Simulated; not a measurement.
**hcp Re (1 0 0) on rutile TiO2 (1 0 1) (film strained to the substrate, started from cuts of the bulks and a machine-learned relaxation; slabs Ti12O20 and Re16, which can lie off the formulas)**

A periodic stack without vacuum, hcp Re (1 0 0) on rutile TiO2 (1 0 1) (film strained to the substrate, started from cuts of the bulks and a machine-learned relaxation; slabs Ti12O20 and Re16, which can lie off the formulas): substrate slab Ti12O20, film Re16, surface cells [[0, 1], [-1, 0]] and [[2, 0], [0, 1]], film strained by -0.8 and +3.6 %, outermost planes Ti/Ti and Re/Re as cut, which need not be the usual terminations and can put a slab off its formula.

The start was prepared with a machine-learned potential, and the result is one local minimum, with the in-plane cell held and forces under 0.04 eV/Å; the Re film has not kept its (1 0 0) stacking: its 16 atoms ended in four nearly flat, close-packed layers of four, so (1 0 0) names only the starting cut.

Calculation: PBE (plane waves to 420 eV, PAW). No spin–orbit coupling; the runs are not spin-polarised; PBE gaps are too small against experiment. Its k-point mesh 5×6×1, Fermi–Dirac width 0.05 eV.

```
Item                                                                                        Value
--------------------------------------------------------------------------------  ---------------
interface area                                                                            25.6 Å²
period                                                                                    23.86 Å
heights between the nearest atoms of the two slabs at the two interfaces          2.33 and 2.34 Å
Re–Ti contacts across the interfaces within 1.22 times the sum of covalent radii  16, mean 3.09 Å
```

```
CELL_PARAMETERS angstrom
      5.50573     0.00024    -0.18559
      0.00083     4.64343     0.02795
     -2.66463    -1.79668    23.95545
ATOMIC_POSITIONS crystal
  Ti 0.12503 0.99284 0.03622
  Ti 0.63442 0.55042 0.03518
  Ti 0.49696 0.06258 0.13945
  Ti 0.99365 0.53758 0.13913
  O  0.93377 0.73950 0.06659
  O  0.20441 0.25851 0.10004
  O  0.42897 0.82136 0.06234
  O  0.70500 0.32106 0.09910
  Ti 0.85573 0.07821 0.24176
  Ti 0.35571 0.60247 0.24135
  O  0.29254 0.76956 0.16797
  O  0.55366 0.28329 0.20796
  O  0.79123 0.85747 0.16850
  O  0.05430 0.37479 0.20895
  Ti 0.20498 0.14024 0.34622
  Ti 0.70537 0.61579 0.34674
  O  0.65526 0.80176 0.27429
  O  0.90459 0.31523 0.31388
  O  0.15580 0.90304 0.27399
  O  0.40505 0.41665 0.31357
  Ti 0.56439 0.15558 0.44851
  Ti 0.06823 0.68134 0.44888
  O  0.00591 0.84355 0.37887
  O  0.26931 0.36064 0.41944
  O  0.50654 0.93488 0.37992
  O  0.76789 0.44883 0.41993
  Ti 0.93497 0.22551 0.55186
  Ti 0.42539 0.66607 0.55291
  O  0.35635 0.89617 0.48888
  O  0.63087 0.39604 0.52565
  O  0.85675 0.96041 0.48784
  O  0.12536 0.47887 0.52114
  Re 0.81407 0.48341 0.65620
  Re 0.31171 0.46789 0.65522
  Re 0.56991 0.98232 0.65198
  Re 0.06967 0.96996 0.65068
  Re 0.62036 0.67390 0.74435
  Re 0.12444 0.67443 0.74545
  Re 0.37314 0.17083 0.74520
  Re 0.87669 0.16899 0.74407
  Re 0.43803 0.54136 0.84370
  Re 0.93402 0.54084 0.84252
  Re 0.18160 0.04635 0.84396
  Re 0.68492 0.04452 0.84276
  Re 0.24446 0.73181 0.93181
  Re 0.74697 0.74753 0.93269
  Re 0.98828 0.24534 0.93733
  Re 0.48824 0.23324 0.93614
```
